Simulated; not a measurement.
A stack in vacuum: In-slab (1×1; four close-packed In layers in ABCA stacking, not indium's own tetragonal structure) on WSe2 (1×1), started at parallel, shifted by (2/3,1/3) (WSe2 trigonal-prismatic (1H); facing In atop Se, held by symmetry; layers strained to one cell); relaxed from a spacing of 2.9 Å with this registry kept, so it may be a saddle point against sideways sliding.

Calculation: PBE+D3(BJ) (plane waves to 420 eV, PAW). Spin–orbit coupling is left out; with elements this heavy it can move edges by tenths of an eV. Its k-point mesh 15×15×1, Fermi–Dirac width 0.05 eV. A dipole correction is on.

### Question
Predict its spacing, binding and band alignment.

### Answer
```
Quantity                                                                                                                    Value
---------------------------------------------------------------------------------------------------------------  ----------------
gap between facing atomic planes                                                                                           3.24 Å
step of the vacuum level across the stack (top less bottom)                                                              -0.13 eV
in-plane strain of In-slab against the same thin slab relaxed alone                                                        -0.8 %
interaction energy of the frozen layers                                                                              -35.0 meV/Å²
interaction energy without the D3 term at this geometry                                                               -1.6 meV/Å²
work functions of the lower and upper faces                                                                      3.79 and 3.66 eV
electron and hole barriers of WSe2, by shifting the isolated sheet's edges rigidly with the potential inside it  0.36 and 1.28 eV
work function of the free In-slab face                                                                                    3.73 eV
electron barrier by the Schottky–Mott rule, from the layers frozen as in the stack                                        0.32 eV
```
